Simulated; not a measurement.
Consider Mn₃Ir (space group P6_3/mmc, No. 194; a = 5.105 Å, c = 3.997 Å; treated as non-magnetic; a hexagonal cell from a computed database, its experimental status unchecked, whereas the well-known Mn₃Ir is a cubic antiferromagnet). Axes: x lies along a and z along c of the hexagonal cell.

The values are results of PBEsol (PAW; 420 eV plane waves; no SOC), not measurements.

Strains are applied to the cell and any free atomic positions relax; under biaxial strain the out-of-plane vector relaxes too.

One change was made to it. Results:

The volume per atom drops by 0.373 Å³ (11.28 Å³ → 10.90 Å³); the pressure (mean of the normal stresses, compression positive) goes from zero to 12.0 GPa; the band gap is still zero.

### Question
What was done to the base?
A. biaxial strain −2.37 %, plane normal [001], relaxed out of plane
B. uniaxial strain ε_xx = −5.76 %
C. biaxial strain −1.11 %, plane normal [001], relaxed out of plane

### Answer
A, biaxial strain −2.37 %, plane normal [001], relaxed out of plane. For comparison, the pressure in the other runs: biaxial strain −1.11 %, plane normal [001], relaxed out of plane gives 5.2 GPa; uniaxial strain ε_xx = −5.76 % gives 23.0 GPa.

Without a gap, meshes like the base's 11×11×12 leave anisotropic stresses uncertain by several tenths of a GPa, and small strain energies with them. Stability against distortions was not tested. The base was started from parallel Mn moments, which were not kept; an antiferromagnetic state may lie lower, with a larger volume and other stresses. The final runs are not spin-polarised.
